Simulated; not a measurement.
Base system: MgSe in the rock salt structure (space group Fm-3m, No. 225; a = 5.450 Å). Axes: x, y, z lie along the cube axes.

Level of theory: PBEsol, PAW, cutoff 420 eV, spin-orbit coupling left out.

Base values:

| Quantity | Result |
|---|---|
| Valence-band top at Γ | 0.00, 0.00, 0.00 eV |
| Band gap | 1.78 eV |
| Smallest direct gap | 2.50 eV |

One thing is altered: a pure shear with ε_xy = ε_yx = 0.0200; the atoms relax in the strained cell.

Task: How does this affect the valence-band top at Γ, stress, energy relative to the base, band gap and smallest direct gap?

Result: The valence-band top at Γ (three highest levels, from the VBM) becomes 0.00, -0.21, -0.39 eV (base: 0.00, 0.00, 0.00 eV); the stress (xx, yy, zz, yz, xz, xy; compression positive) amounts to (0.07, 0.07, -0.04, 0.00, 0.00, -1.73) GPa; the energy grows by 4.4 meV/atom; the band gap decreases by 0.243 eV, from 1.78 eV to 1.53 eV; the smallest direct gap shrinks by 0.22 eV, from 2.50 eV to 2.28 eV.

Whether these cells are dynamically stable was not tested.
